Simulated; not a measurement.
**Effective masses and thermopower of CdSe under load (space group Imm2)**

```
CdSe
1.0
    0.03480     3.10502     3.00973
    3.10502     0.03480     3.00973
    3.13981     3.13981     0.00000
Cd Se
1 1
Direct
  0.99759   0.99759   0.00241
  0.75241   0.75241   0.74759
```

Method: r2SCAN with spin-orbit coupling, rigid bands (plane waves, PAW). Condition of this run: uniaxial stress along [110] of -1 GPa (compression positive) (the target of the relaxation). How the cell was made: cell and atoms relaxed with r2SCAN, then loaded as said.

```
Property                                                                                                                                                              Value
---------------------------------------------------------------------------------------------------------------------------------------  ----------------------------------
band gap                                                                                                                                                            0.87 eV
electron conductivity mass (300 K, dilute)                                                                                               0.103 (x), 0.103 (y), 0.100 (z) mₑ
hole conductivity mass (300 K, dilute)                                                                                                      0.76 (x), 0.76 (y), 0.59 (z) mₑ
effective density of states N_c (300 K)                                                                                                                         7.8e17 cm⁻³
effective density of states N_v (300 K)                                                                                                                         1.2e19 cm⁻³
density-of-states mass, electrons                                                                                                                                  0.099 mₑ
density-of-states mass, holes                                                                                                                                       0.63 mₑ
Seebeck coefficient, n-type 1e19 cm⁻³, 300 K                                                                                                                       -66 μV/K
best n-type power factor at 300 K for τ = 10 fs (best axis; densities from 1e16 to 1e21 cm⁻³ tried, whether or not they can be reached)        1.20 μW/(cm·K²) at 3e18 cm⁻³
Seebeck coefficient, p-type 1e19 cm⁻³, 300 K                                                                                                                       280 μV/K
best p-type power factor at 300 K for τ = 10 fs (best axis; densities from 1e16 to 1e21 cm⁻³ tried, whether or not they can be reached)         6.8 μW/(cm·K²) at 3e20 cm⁻³
```

Rigid bands; masses and Seebeck coefficients take one relaxation time τ for all states and one kind of carrier; polarons and phonon drag are left out.

The crystal is zinc-blende CdSe (space group No. 216 without load); the tension along [110] lowers its symmetry to Imm2. The axes x, y and z are the cubic ones, so [110] lies midway between x and y. The equal values for x and y therefore don't mean that the plane is isotropic: holes conduct less well along [110] than across it in the xy plane.
